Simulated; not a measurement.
Results of r²SCAN (plane waves, PAW) for BaNbO₂N (P4/mmm, No. 123, 5 atoms in the cell; start mp-1227828).

Numerical settings: plane-wave cutoff 560 eV, 14×14×14 k mesh, Fermi–Dirac smearing 0.05 eV, no spin polarisation, scalar-relativistic PAW data made under PBE.

Cell (relaxed at this level):

Space group P4/mmm (No. 123); a = b = 4.1169 Å, c = 4.0987 Å, α = β = γ = 90.00°

```json
[
 {"atom": "Ba", "site": "1a", "symmetry": "4/mmm", "x": "0.0000", "y": "0.0000", "z": "0.0000"},
 {"atom": "Nb", "site": "1d", "symmetry": "4/mmm", "x": "0.5000", "y": "0.5000", "z": "0.5000"},
 {"atom": "N", "site": "1c", "symmetry": "4/mmm", "x": "0.5000", "y": "0.5000", "z": "0.0000"},
 {"atom": "O", "site": "2e", "symmetry": "mmm.", "x": "0.0000", "y": "0.5000", "z": "0.5000"}
]
```

### Question
What does this level give for the band gap?

### Answer

- band gap = 0.24 eV

Spin–orbit coupling is not included; with Nb 4d states at the conduction-band edge, it should change this gap only slightly.

The cell is an ordered model, with the two N neighbours of each Nb on opposite sides. In real BaNbO₂N, O and N are disordered over the anion sites on average, so this gap is not that of the measured phase.
